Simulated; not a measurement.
Symmetric slabs, relaxed from ideal cuts in 1x1 cells, of elemental solids: work function (eV) by functional, in the program (plane waves, PAW). All structures are PBE's; the other columns are single points with references at the same level. No spin-orbit coupling, Hubbard U or dispersion. The rows are a random draw from the class, without slabs that broke up, higher cuts of a face and adsorbates that left their site.

| system | PBE (eV) | r2SCAN (eV) |
|---|---|---|
| beta tin (102), ideal cut with outer spacing 0.78 Å | 4.10 | 4.24 |
| hcp Os (11-22), ideal cut with outer spacing 1.16 Å | 4.94 | 4.98 |
| hcp Mg (10-12), ideal cut with outer spacing 1.26 Å | 3.65 | 3.73 |
| hcp Ti (22-41), ideal cut with outer spacing 0.36 Å | 3.36 | 3.35 |
| hcp Cd (21-32), ideal cut with outer spacing 0.31 Å | 3.89 | 3.92 |
| bcc Nb (210), ideal cut with outer spacing 0.74 Å | 3.92 | 3.93 |
| hcp Tl (21-30), ideal cut with outer spacing 0.39 Å | 3.55 | 3.57 |
| hcp Zn (21-31), ideal cut with outer spacing 0.14 Å | 4.18 | ? |

Fit a straight line y = a·x + b by least squares to the 7 complete rows (x: PBE (eV); y: r2SCAN (eV)).

the means are x̄ = 3.9157 and ȳ = 3.9600; Σ(x − x̄)² = 1.5970 and Σ(x − x̄)(y − ȳ) = 1.6400, so a = 1.027 and b = ȳ − a·x̄ = -0.061. The largest residual is 0.091.

What does the line predict for the withheld row, hcp Zn (21-31), ideal cut with outer spacing 0.14 Å, and what did the calculation give?

the line gives 4.23; the calculation gave 4.28, a miss of 0.05, of the size of the fitted rows' scatter and rounding.

The program is a first-principles code.
